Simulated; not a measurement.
Cell and atoms of amorphous B36O54:

```yaml
crystal:
  lattice:
    - [10.53642, 0.00000, 0.00000]
    - [0.00000, 10.53642, 0.00000]
    - [0.00000, 0.00000, 10.53642]
  atoms:
    - { symbol: B, position: [0.51961, 0.49783, 0.80590] }
    - { symbol: B, position: [0.97438, 0.71141, 0.31058] }
    - { symbol: B, position: [0.87614, 0.27540, 0.87690] }
    - { symbol: B, position: [0.75244, 0.30658, 0.45039] }
    - { symbol: B, position: [0.57909, 0.79861, 0.32690] }
    - { symbol: B, position: [0.50636, 0.90229, 0.92336] }
    - { symbol: B, position: [0.90915, 0.89896, 0.61554] }
    - { symbol: B, position: [0.08599, 0.87196, 0.19561] }
    - { symbol: B, position: [0.26136, 0.74843, 0.60889] }
    - { symbol: B, position: [0.99873, 0.54960, 0.13624] }
    - { symbol: B, position: [0.18690, 0.83914, 0.80125] }
    - { symbol: B, position: [0.16528, 0.07414, 0.09583] }
    - { symbol: B, position: [0.54013, 0.31622, 0.95799] }
    - { symbol: B, position: [0.04084, 0.71927, 0.52751] }
    - { symbol: B, position: [0.58285, 0.46301, 0.15074] }
    - { symbol: B, position: [0.12386, 0.21491, 0.36968] }
    - { symbol: B, position: [0.89636, 0.32564, 0.64547] }
    - { symbol: B, position: [0.59433, 0.48423, 0.39982] }
    - { symbol: B, position: [0.58419, 0.61237, 0.58858] }
    - { symbol: B, position: [0.71459, 0.79902, 0.52048] }
    - { symbol: B, position: [0.24560, 0.30448, 0.55121] }
    - { symbol: B, position: [0.97328, 0.33862, 0.22948] }
    - { symbol: B, position: [0.40914, 0.67848, 0.92114] }
    - { symbol: B, position: [0.29968, 0.11333, 0.27753] }
    - { symbol: B, position: [0.72683, 0.88708, 0.01711] }
    - { symbol: B, position: [0.11469, 0.41747, 0.70819] }
    - { symbol: B, position: [0.80991, 0.09245, 0.04073] }
    - { symbol: B, position: [0.41304, 0.12037, 0.89969] }
    - { symbol: B, position: [0.21358, 0.76897, 0.02522] }
    - { symbol: B, position: [0.18075, 0.15366, 0.86951] }
    - { symbol: B, position: [0.64947, 0.69143, 0.12053] }
    - { symbol: B, position: [0.41756, 0.89197, 0.48655] }
    - { symbol: B, position: [0.77553, 0.22288, 0.23898] }
    - { symbol: B, position: [0.02799, 0.46760, 0.91998] }
    - { symbol: B, position: [0.38704, 0.12834, 0.46862] }
    - { symbol: B, position: [0.06624, 0.03642, 0.72179] }
    - { symbol: O, position: [0.98641, 0.79267, 0.61999] }
    - { symbol: O, position: [0.61670, 0.94485, 0.97531] }
    - { symbol: O, position: [0.24568, 0.74073, 0.73966] }
    - { symbol: O, position: [0.94957, 0.36513, 0.93591] }
    - { symbol: O, position: [0.19555, 0.10452, 0.36116] }
    - { symbol: O, position: [0.64159, 0.56425, 0.09252] }
    - { symbol: O, position: [0.39969, 0.01431, 0.53069] }
    - { symbol: O, position: [0.83132, 0.96338, 0.02189] }
    - { symbol: O, position: [0.43055, 0.55882, 0.87806] }
    - { symbol: O, position: [0.55945, 0.45881, 0.27821] }
    - { symbol: O, position: [0.49141, 0.77590, 0.89421] }
    - { symbol: O, position: [0.35459, 0.23365, 0.54013] }
    - { symbol: O, position: [0.31468, 0.69124, 0.00990] }
    - { symbol: O, position: [0.01973, 0.56426, 0.00830] }
    - { symbol: O, position: [0.14916, 0.30197, 0.46188] }
    - { symbol: O, position: [0.11769, 0.47526, 0.82584] }
    - { symbol: O, position: [0.15870, 0.94568, 0.73285] }
    - { symbol: O, position: [0.75965, 0.12412, 0.15747] }
    - { symbol: O, position: [0.97013, 0.66347, 0.43141] }
    - { symbol: O, position: [0.04334, 0.44145, 0.19627] }
    - { symbol: O, position: [0.15771, 0.83615, 0.92794] }
    - { symbol: O, position: [0.01065, 0.83691, 0.29621] }
    - { symbol: O, position: [0.56975, 0.74731, 0.20842] }
    - { symbol: O, position: [0.00176, 0.40168, 0.64529] }
    - { symbol: O, position: [0.68541, 0.41707, 0.46531] }
    - { symbol: O, position: [0.37150, 0.79492, 0.56031] }
    - { symbol: O, position: [0.84593, 0.33097, 0.20536] }
    - { symbol: O, position: [0.94141, 0.64374, 0.20433] }
    - { symbol: O, position: [0.95218, 0.01353, 0.66326] }
    - { symbol: O, position: [0.54028, 0.58227, 0.46695] }
    - { symbol: O, position: [0.85037, 0.28412, 0.53048] }
    - { symbol: O, position: [0.79113, 0.89505, 0.56469] }
    - { symbol: O, position: [0.54754, 0.35834, 0.08121] }
    - { symbol: O, position: [0.41210, 0.13548, 0.33686] }
    - { symbol: O, position: [0.83286, 0.17546, 0.94584] }
    - { symbol: O, position: [0.41245, 0.98843, 0.89418] }
    - { symbol: O, position: [0.28224, 0.10583, 0.14865] }
    - { symbol: O, position: [0.47867, 0.86589, 0.37558] }
    - { symbol: O, position: [0.69227, 0.79255, 0.39215] }
    - { symbol: O, position: [0.03160, 0.23375, 0.28178] }
    - { symbol: O, position: [0.83705, 0.28243, 0.75258] }
    - { symbol: O, position: [0.72384, 0.21807, 0.35730] }
    - { symbol: O, position: [0.16750, 0.78240, 0.14638] }
    - { symbol: O, position: [0.55402, 0.53799, 0.68812] }
    - { symbol: O, position: [0.22965, 0.38269, 0.65528] }
    - { symbol: O, position: [0.12578, 0.12595, 0.98374] }
    - { symbol: O, position: [0.73307, 0.76178, 0.05070] }
    - { symbol: O, position: [0.09505, 0.15598, 0.76697] }
    - { symbol: O, position: [0.30551, 0.18005, 0.85421] }
    - { symbol: O, position: [0.08299, 0.99348, 0.15376] }
    - { symbol: O, position: [0.17010, 0.70139, 0.52742] }
    - { symbol: O, position: [0.66090, 0.71754, 0.60739] }
    - { symbol: O, position: [0.56715, 0.38501, 0.85027] }
    - { symbol: O, position: [0.51208, 0.18907, 0.94362] }
```

Methods: PBE-D3(BJ), scalar-relativistic without spin-orbit coupling; r2SCAN, scalar-relativistic without spin-orbit coupling. Neutral PBE cell, which sets geometry, pressure and energy: sampling: a 2×2×2 Γ-centred mesh; Fermi-Dirac width 0.02 eV; no spin polarisation.

Preparation: random packing, a CHGNet melt and quench, and a DFT relaxation. O atoms were pushed apart under 1.9 Å during the dynamics, to hinder bonds among them. The hot cell started wider than the set density and was brought back towards it in steps. It is the lowest in DFT energy of 2 quenches. It is a model cell: composition and starting density were chosen by hand, and all elements were melted together. The geometry includes D3(BJ) dispersion. Its density started from a set value of 2.13 and ended at 1.78 g/cm³. The quench (nominally 540 K/ps over its main leg) was far faster than any real one, so the model tends to hold more defects than a real film. A cell of this size samples the disorder only roughly. The volume was free in the relaxation, at fixed shape.

Problem. Give the pressure, the energy against reference phases and the spacing of the highest filled and lowest empty levels.

Solution. 
```yaml
Pressure on a 2×2×2 Γ-centred mesh: 0.03 GPa
Largest force and stress component on that mesh (the relaxation ran on the zone centre alone): 0.02 eV/Å and 0.5 GPa
Energy relative to B2O3 (P3_121) (lowest mix at this level among the phases computed, not always the ambient ones): 0.074 eV/atom
Level gap on a 2×2×2 Γ-centred mesh (PBE): 5.71 eV
Level gap at the zone centre (PBE): 5.74 eV
Level gap at the zone centre (r2SCAN): 6.33 eV
Distance between the nearest levels spread over more than a fifth of the atoms or a third of the atoms of their main element (six at least) (PBE, zone centre): 6.15 eV
```

Problem. At PBE and the zone centre, how localised are the states just below and above the Fermi level (participation number: the atoms over which a state spreads)?

Solution. The highest filled state is spread over 7.5 atoms' worth, largest on O60, with weights by element (charge in smoothed Voronoi cells) O 0.94, B 0.06. The lowest empty state is spread over 76.4 atoms' worth, largest on B24, with weights by element (charge in smoothed Voronoi cells) O 0.65, B 0.35.

At PBE the levels at the filled edge of the gap are localised (band-tail or defect states), and the nearest spread-out levels lie 6.2 eV apart at the zone centre.

Bonds are counted up to B-B 1.97 Å, B-O 1.62 Å, O-O 1.58 Å. Two cations that share two anions don't count as bonded, nor two that share one unless they lie closer than B-B 1.80 Å.
